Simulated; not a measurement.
Take SiC in the zinc blende structure (space group F-43m, No. 216) as the base.

```
SiC
1.0
    0.00000     2.18986     2.18986
    2.18986     0.00000     2.18986
    2.18986     2.18986     0.00000
C Si
1 1
Direct
  0.75000   0.75000   0.75000
  0.00000   0.00000   0.00000
```

Cartesian axes are those of the cell as printed.

Computed with plane-wave PAW DFT at the PBE level (unnamed code 420 eV), no spin-orbit coupling, earlier PAW set.

Now apply this change: the cell is stretched by 0.97 % along z with no lateral relaxation; the atoms relax in the strained cell.

How does this affect the stress?

The stress (xx, yy, zz, yz, xz, xy; compression positive) comes out as (-1.19, -1.19, -3.70, 0.00, 0.00, 0.00) GPa.

Predict the new energy relative to the base.

The energy increases by 1.2 meV/atom.

Whether these cells are dynamically stable was not tested.
